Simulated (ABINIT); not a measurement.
**ABINIT run on AlTlF4 (P4/mmm, 6 atoms in the cell): self-consistent single point**

Computed with LDA (PW92), norm-conserving pseudopotentials (PseudoDojo nc-sr-04 LDA standard) (plane waves; ABINIT).

Input as run:

```
# AlTlF4, PseudoDojo nc-sr-04 LDA standard
pp_dirpath "./"
pseudos "Al.upf, Tl.upf, F.upf"
acell 3*1.0
rprim
         6.8710630864    0.0000000000    0.0000000000
         0.0000000000    6.8710630864    0.0000000000
         0.0000000000    0.0000000000   11.9159515377
natom 6
ntypat 3
znucl 13 81 9
typat 1 2 3 3 3 3
xcart
         0.0000000000    0.0000000000    0.0000000000
         3.4355315432    3.4355315432    5.9579757689
         0.0000000000    0.0000000000    8.5626836155
         0.0000000000    0.0000000000    3.3532679222
         3.4355315432    0.0000000000    0.0000000000
         0.0000000000    3.4355315432    0.0000000000
ecut 42
occopt 1
nband 26
kptopt 1
ngkpt 9 9 5
nshiftk 1
shiftk 0 0 0
nstep 60
tolvrs 1.0e-12
diemac 4
prtwf 0
prtden 0
prtvol 1
enunit 2
```

Output, abridged:

```
 Symmetries : space group P4/m m m (#123); Bravais tP (primitive tetrag.)

 -outvars: echo values of preprocessed input variables --------
            acell      1.0000000000E+00  1.0000000000E+00  1.0000000000E+00 Bohr
           diemac      4.00000000E+00
             ecut      4.20000000E+01 Hartree
           enunit           2
              ixc       -1012
         kptrlatt        9    0    0      0    9    0      0    0    5
          kptrlen      5.95797577E+01
            natom           6
            nband          26
            ngfft          45      45      72
             nkpt          45
            nstep          60
             nsym          16
           ntypat           3
            rprim      6.8710630864E+00  0.0000000000E+00  0.0000000000E+00
                       0.0000000000E+00  6.8710630864E+00  0.0000000000E+00
                       0.0000000000E+00  0.0000000000E+00  1.1915951538E+01
          spgroup         123
           tolvrs      1.00000000E-12
            typat      1  2  3  3  3  3
             xred      0.0000000000E+00  0.0000000000E+00  0.0000000000E+00
                       5.0000000000E-01  5.0000000000E-01  5.0000000000E-01
                       0.0000000000E+00  0.0000000000E+00  7.1859000000E-01
                       0.0000000000E+00  0.0000000000E+00  2.8141000000E-01
                       5.0000000000E-01  0.0000000000E+00  0.0000000000E+00
                       0.0000000000E+00  5.0000000000E-01  0.0000000000E+00
            znucl       13.00000   81.00000    9.00000

== DATASET  1 ==================================================================

 Real(R)+Recip(G) space primitive vectors, cartesian coordinates (Bohr,Bohr^-1):
 R(1)=  6.8710631  0.0000000  0.0000000  G(1)=  0.1455379  0.0000000  0.0000000
 R(2)=  0.0000000  6.8710631  0.0000000  G(2)=  0.0000000  0.1455379  0.0000000
 R(3)=  0.0000000  0.0000000 11.9159515  G(3)=  0.0000000  0.0000000  0.0839211
 Unit cell volume ucvol=  5.6257004E+02 bohr^3
 Angles (23,13,12)=  9.00000000E+01  9.00000000E+01  9.00000000E+01 degrees

 getcut: wavevector=  0.0000  0.0000  0.0000  ngfft=  45  45  72
         ecut(hartree)=     42.000   => boxcut(ratio)=   2.07116

12 -1012 2 -1 1854                            pspcod,pspxc,lmax,lloc,mmax
     nproj     2     2     2

12 -1012 2 -1 1936                            pspcod,pspxc,lmax,lloc,mmax
     nproj     2     2     2

12 -1012 2 -1 824                             pspcod,pspxc,lmax,lloc,mmax
     nproj     2     2     1

   2.52932704E+03                                ecore*ucvol(ha*bohr**3)

_setup2: Arith. and geom. avg. npw (full set) are    7314.314    7314.302

--- !BeginCycle
solver: {iscf: 7, nstep: 60, nline: 4, wfoptalg: 0, }
tolerances: {tolvrs: 1.00E-12, }
...

     iter   Etot(hartree)      deltaE(h)  residm     vres2
 ETOT  1  -161.08893635517    -1.611E+02 3.646E-01 8.715E+02
 ETOT  2  -161.59668434270    -5.077E-01 4.437E-02 2.131E+02
 ETOT  3  -161.65321519787    -5.653E-02 7.985E-03 6.587E+01
 ETOT  4  -161.66795766992    -1.474E-02 4.078E-03 3.518E+00
 ETOT  5  -161.66849396576    -5.363E-04 1.960E-03 2.196E-01
 ETOT  6  -161.66855157275    -5.761E-05 1.338E-03 5.470E-02
   [... 2 lines left out ...]
 ETOT  9  -161.66856070696    -3.243E-08 8.273E-04 1.726E-06
 ETOT 10  -161.66856070720    -2.319E-10 2.077E-03 8.154E-08
 ETOT 11  -161.66856070721    -9.209E-12 9.504E-04 1.971E-09
 ETOT 12  -161.66856070720     4.746E-12 1.953E-03 6.278E-11
 ETOT 13  -161.66856070720    -2.018E-12 6.368E-04 8.525E-13

 At SCF step   13       vres2   =  8.53E-13 < tolvrs=  1.00E-12 =>converged.

 Cartesian components of stress tensor (hartree/bohr^3)
  sigma(1 1)=  1.35523645E-04  sigma(3 2)=  0.00000000E+00
  sigma(2 2)=  1.35523645E-04  sigma(3 1)=  0.00000000E+00
  sigma(3 3)=  1.27461989E-04  sigma(2 1)=  0.00000000E+00

 ----iterations are completed or convergence reached----

 reduced coordinates (array xred) for    6 atoms
       0.000000000000      0.000000000000      0.000000000000
       0.500000000000      0.500000000000      0.500000000000
       0.000000000000      0.000000000000      0.718590000002
       0.000000000000      0.000000000000      0.281409999998
       0.500000000000      0.000000000000      0.000000000000
       0.000000000000      0.500000000000      0.000000000000
 cartesian forces (eV/Angstrom) at end:
    1     -0.00000000000000    -0.00000000000000    -0.00000000000000
    2     -0.00000000000000    -0.00000000000000    -0.00000000000000
    3     -0.00000000000000    -0.00000000000000     0.15071468406548
    4     -0.00000000000000    -0.00000000000000    -0.15071468406548
    5     -0.00000000000000    -0.00000000000000    -0.00000000000000
    6     -0.00000000000000    -0.00000000000000    -0.00000000000000
 frms,max,avg= 5.0238228E-02 1.5071468E-01   0.000E+00  0.000E+00  0.000E+00 e/A
 length scales=  1.000000000000  1.000000000000  1.000000000000 bohr
              =  0.529177208590  0.529177208590  0.529177208590 angstroms
 Fermi (or HOMO) energy (hartree) =   0.03144   Average Vxc (hartree)=  -0.38330
 Eigenvalues (hartree) for nkpt=  45  k points:
 kpt#   1, nband= 26, wtk=  0.00247, kpt=  0.0000  0.0000  0.0000 (reduced coord)
  -0.79250   -0.74618   -0.72064   -0.71872   -0.28064   -0.27619   -0.26969   -0.26969
  -0.26636   -0.18464   -0.18464   -0.14608   -0.12574   -0.05892   -0.05285   -0.05285
  -0.04749   -0.04094   -0.03991   -0.03991   -0.03757   -0.03757    0.22608    0.32826
   0.39576    0.39576
 prteigrs : prtvol=0 or 1, do not print more k-points.

 Fermi (or HOMO) energy (eV) =   0.85551   Average Vxc (eV)= -10.43009
 Eigenvalues (   eV  ) for nkpt=  45  k points:
 kpt#   1, nband= 26, wtk=  0.00247, kpt=  0.0000  0.0000  0.0000 (reduced coord)
 -21.56493  -20.30446  -19.60953  -19.55725   -7.63673   -7.51564   -7.33862   -7.33862
  -7.24798   -5.02436   -5.02436   -3.97491   -3.42161   -1.60324   -1.43807   -1.43807
  -1.29238   -1.11403   -1.08599   -1.08599   -1.02229   -1.02229    6.15192    8.93237
  10.76907   10.76907
 prteigrs : prtvol=0 or 1, do not print more k-points.

--- !EnergyTerms
comment             : Components of total free energy in Hartree
kinetic             :  9.72989384992893E+01
hartree             :  4.20084923353828E+01
xc                  : -4.17967348129018E+01
Ewald energy        : -1.07768070151247E+02
psp_core            :  4.49602158152901E+00
local_psp           : -1.34710951129823E+02
non_local_psp       : -2.11962570294325E+01
total_energy        : -1.61668560707203E+02
total_energy_eV     : -4.39922526349742E+03
band_energy         : -1.07710890210666E+01
...

-Cartesian components of stress tensor (GPa)         [Pressure= -3.9082E+00 GPa]
- sigma(1 1)=  3.98724264E+00  sigma(3 2)=  0.00000000E+00
- sigma(2 2)=  3.98724264E+00  sigma(3 1)=  0.00000000E+00
- sigma(3 3)=  3.75006054E+00  sigma(2 1)=  0.00000000E+00

 Calculation completed.
```

The run converged in 13 iterations.

The starting cell comes from a database of computed structures (which also holds hypothetical and non-ambient phases and stackings), without a prior relaxation at this level. With a pressure of about -4 GPa the cell is away from its equilibrium volume at this level.

Cost on one core of a shared machine: roughly 5 min.
